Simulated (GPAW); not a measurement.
Input and output of a self-consistent single point for YP (Fm-3m, 2 atoms in the cell) (GPAW).

Level of theory: PBEsol, GPAW PAW datasets PBEsol (made by gpaw-setup) (plane waves; GPAW 25.7.0).

```
YP
1.0
    0.00000     2.84070     2.84070
    2.84070     0.00000     2.84070
    2.84070     2.84070     0.00000
Y P
1 1
Direct
  0.00000   0.00000   0.00000
  0.50000   0.50000   0.50000
```

Reference input (self-consistent single point, DFT LDA (Perdew-Wang 92), plane waves, GPAW PAW datasets LDA (gpaw-data 1.0.1)): mode = pw; ecut = 600 eV; xc = LDA; kpts = 13 13 13; mesh shift (steps) = 0 0 0; occupations.name = methfessel-paxton; occupations.width = 0.272 eV; occupations.order = 0; nbands = -10; convergence.density = 1e-05 e/electron; convergence.energy = 1e-05 eV/electron; symmetry.symmorphic = false. This run's input differs from it in these lines:

```diff
@@ -13,3 +13,3 @@
 calc = GPAW(mode={'name': 'pw', 'ecut': 600},
-            xc='LDA',
+            xc='PBEsol',
             kpts=(13, 13, 13),
```

Its files differ too (potentials: GPAW PAW datasets PBEsol (made by gpaw-setup)).

Output (repeated stretches shortened):

```
     iter     time        total  log10-change:
                         energy   eigst   dens
iter:   1 --:--:--   -14.542256
iter:   2 --:--:--   -14.452435   -2.04  -1.08
iter:   3 --:--:--   -14.168465   -1.97  -1.12
iter:   4 --:--:--   -14.172464   -3.71  -1.48
iter:   5 --:--:--   -14.179587   -2.90  -1.52
iter:   6 --:--:--   -14.179317   -4.69  -2.60
iter:   7 --:--:--   -14.178912   -4.92  -2.88
iter:   8 --:--:--   -14.178869   -5.13  -3.19
iter:   9 --:--:--   -14.178868c  -6.76  -3.54
iter:  10 --:--:--   -14.178872c  -7.17  -3.74
iter:  11 --:--:--   -14.178872c  -8.28c -4.71
iter:  12 --:--:--   -14.178872c  -9.68c -4.87
iter:  13 --:--:--   -14.178872c  -8.99c -5.02c
Converged after 13 iterations.

Dipole moment: (0.000000, 0.000000, 0.000000) |e|*Ang

Energy contributions relative to reference atoms: (reference = -101324.330465)

Kinetic:         +8.179671
Potential:       -8.804592
External:        +0.000000
XC:             -13.318181
Entropy (-ST):   -0.008367
Local:           -0.231587
SIC:             +0.000000
--------------------------
Free energy:    -14.183056
Extrapolated:   -14.178872

Showing only first 2 kpts
 Kpt  Band  Eigenvalues  Occupancy
  0     6      7.13849    0.02762
  0     7      7.13849    0.02762
  0     8      8.20690    0.00000
  0     9      8.20690    0.00000

  1     6      6.84357    0.50336
  1     7      6.84357    0.50336
  1     8      8.04050    0.00000
  1     9      8.68368    0.00000

Fermi level: 6.71486

No gap
No difference between direct/indirect transitions
Energy (eV): -14.178872

Forces in eV/Ang:
  0 Y    -0.00000    0.00000    0.00000
  1 P    -0.00000   -0.00000   -0.00000

Stress tensor:
     0.022890     0.000000     0.000000
     0.000000     0.022890     0.000000
     0.000000     0.000000     0.022890
Stress (GPa, Voigt): [3.6674 3.6674 3.6674 0.     0.     0.    ]
```

The run converged in 13 iterations. GPAW prints stress with tension positive. Against the reference run the pressure goes from -5.74 to -3.67 GPa.

The starting cell comes from a database of computed structures (which also holds hypothetical and non-ambient phases and stackings), without a prior relaxation at this level. With a pressure of about -4 GPa the cell is away from its equilibrium volume at this level.

Cost on one core of a shared machine: roughly 50 s.
